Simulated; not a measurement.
We look at the energy of the reaction as written. Reaction: 1/2 cell B → cell A. The sign is products less reactants.

Cell A: a layer of SnS2 (CdI2 type, P-3m1), 3 atoms, hexagonal cell of 3.67 Å (11.7 Å²), symmetry P-3m1, 3.0 Å thick under 16 Å of vacuum, in-plane vectors held at the crystal's; planes from bottom to top: S | Sn | S; all atoms within 0.5 Å of the crystal's sites, so no reconstruction; spin state with PBE: run without spin, k-point mesh 9×9×1.
```yaml
crystal:
  lattice:
    - [3.66931, 0.00000, 0.00000]
    - [-1.83465, 3.17771, 0.00000]
    - [0.00000, 0.00000, 18.91415]
  atoms:
    - { symbol: S, position: [0.33333, 0.66667, 0.42167] }
    - { symbol: Sn, position: [0.00000, 0.00000, 0.50000] }
    - { symbol: S, position: [0.66667, 0.33333, 0.57833] }
```

Cell B: a slab of SnS2 (CdI2 type, P-3m1) cut along (0001), 6 atoms, hexagonal cell of 3.67 Å (11.7 Å²), symmetry P-3m1, 8.8 Å thick under 16 Å of vacuum, in-plane vectors held at the crystal's; planes from bottom to top: (S | Sn | S) × 2, in two layers with no bond between them; all atoms within 0.5 Å of the crystal's sites, so no reconstruction; spin state with PBE: run without spin, k-point mesh 9×9×1.
```
CELL_PARAMETERS angstrom
      3.66931     0.00000     0.00000
     -1.83465     3.17771     0.00000
      0.00000     0.00000    24.73260
ATOMIC_POSITIONS crystal
  S  0.33333 0.66667 0.32275
  Sn 0.00000 0.00000 0.38267
  S  0.66667 0.33333 0.44248
  S  0.33333 0.66667 0.55752
  Sn 0.00000 0.00000 0.61733
  S  0.66667 0.33333 0.67725
```

Plane-wave PAW calculations with the program, its PAW set soft_1, cutoff 420 eV, 500 eV for r2SCAN. The structures are at rest with PBE+D3(BJ), within the held lattices; other levels are single points on them. HSE06 runs on coarser k-point meshes, mended by the PBE difference between the two meshes. Neutral cells; Fermi-Dirac smearing of at most 0.05 eV in the solids, energies taken to zero width. The lattices are those relaxed with PBE+D3(BJ), so at other levels the solids can be strained, which adds to the spread. A dispersion term (D3(BJ), or D4 for r2SCAN) was computed beside these levels and is taken off wherever the name lacks it. Nuclei at rest; no vibrational terms. No structure search was made; lower ones may exist. Spin-orbit coupling is left out. Values are for these cell sizes.

### Question
What is the computed value (r2SCAN)?

### Answer
0.01 eV, for 1/2 cell B → cell A.

### Question
List the value at the remaining levels and say how far they part.

### Answer
```
Level       value (eV)  less r2SCAN
----------  ----------  -----------
PBE              -0.03        -0.04
PBE+D3(BJ)        0.11         0.10
r2SCAN+D4         0.07         0.06
HSE06            -0.03        -0.04
```

The levels span 0.14 eV, from PBE (-0.03) to PBE+D3(BJ) (0.11).
